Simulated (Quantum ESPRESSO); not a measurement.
Quantum ESPRESSO run on ZrB₂ (P6mm, 3 atoms in the cell): self-consistent single point.

Computed with PBE, SSSP 1.1.2 precision (PBE) pseudopotentials (plane waves; Quantum ESPRESSO).

```yaml
crystal:
  lattice:
    - [1.59292, -2.75903, 0.00000]
    - [1.59292, 2.75903, 0.00000]
    - [0.00000, 0.00000, 3.54765]
  atoms:
    - { symbol: Zr, position: [0.00000, 0.00000, 0.01409] }
    - { symbol: B, position: [0.33333, 0.66667, 0.50000] }
    - { symbol: B, position: [0.66667, 0.33333, 0.50000] }
```

Reference input (self-consistent single point, DFT, PBE, plane waves, SSSP 1.1.2 precision (PBE) pseudopotentials): ecutwfc = 50 Ry; ecutrho = 400 Ry; occupations = smearing; smearing = fd; degauss = 0.0073499 Ry; potentials = {Zr: Zr_pbe_v1.uspp.F.UPF, B: B_pbe_v1.01.uspp.F.UPF}; K_POINTS = automatic 7 7 6 0 0 0; conv_thr = 1e-10 Ry; mixing_beta = 0.4. This run's input differs from it in these lines:

```diff
@@ -16,3 +16,3 @@
  smearing = 'fd',
- degauss = 0.0073499,
+ degauss = 0.0036749,
 /
@@ -34,3 +34,3 @@
 K_POINTS automatic
-7 7 6  0 0 0
+13 13 10  0 0 0
```

Output (repeated stretches shortened):

```
     Self-consistent Calculation

     iteration #  1     ecut=    50.00 Ry     beta= 0.40

     negative rho (up, down):  6.026E-02 0.000E+00

     total energy              =    -112.31866145 Ry
     estimated scf accuracy    <       0.25318854 Ry

     iteration #  2     ecut=    50.00 Ry     beta= 0.40

     negative rho (up, down):  6.100E-02 0.000E+00

     total energy              =    -112.37474676 Ry
     estimated scf accuracy    <       0.00508118 Ry

     iteration #  3     ecut=    50.00 Ry     beta= 0.40

     negative rho (up, down):  6.171E-02 0.000E+00

     total energy              =    -112.37584772 Ry
     estimated scf accuracy    <       0.00149949 Ry

   [... 6 blocks of this kind left out ...]

     iteration # 10     ecut=    50.00 Ry     beta= 0.40

     negative rho (up, down):  6.178E-02 0.000E+00

     total energy              =    -112.37618881 Ry
     estimated scf accuracy    <          1.0E-09 Ry

     iteration # 11     ecut=    50.00 Ry     beta= 0.40

     negative rho (up, down):  6.178E-02 0.000E+00
     End of self-consistent calculation

     Number of k-points >= 100: set verbosity='high' to print the bands.

     the Fermi energy is    15.7696 ev

!    total energy              =    -112.37618881 Ry
     estimated scf accuracy    <          1.2E-11 Ry
     smearing contrib. (-TS)   =      -0.00019817 Ry
     internal energy E=F+TS    =    -112.37599063 Ry

     convergence has been achieved in  11 iterations

     negative rho (up, down):  6.178E-02 0.000E+00

     Forces acting on atoms (cartesian axes, Ry/au):

     atom    1 type  1   force =     0.00000000    0.00000000   -0.02663241
     atom    2 type  2   force =    -0.00000000    0.00000000    0.01331620
     atom    3 type  2   force =     0.00000000    0.00000000    0.01331620

     Total force =     0.032618     Total SCF correction =     0.000001

     negative rho (up, down):  6.178E-02 0.000E+00
          total   stress  (Ry/bohr**3)                   (kbar)     P=      -26.42
  -0.00021175   0.00000000   0.00000000          -31.15        0.00        0.00
   0.00000000  -0.00021175   0.00000000            0.00      -31.15        0.00
   0.00000000   0.00000000  -0.00011524            0.00        0.00      -16.95

   JOB DONE.
```

The run converged in 11 iterations. Against the reference run the free energy is nearly the same (within 1 meV/atom), the pressure moves little (-2.59 to -2.64 GPa) and the largest force goes from 0.663 to 0.685 eV/Å.

The starting cell has typed, rounded lattice constants, without a prior relaxation at this level. Its lattice was rescaled by up to half a per cent. One atom was moved a little off its site on purpose.
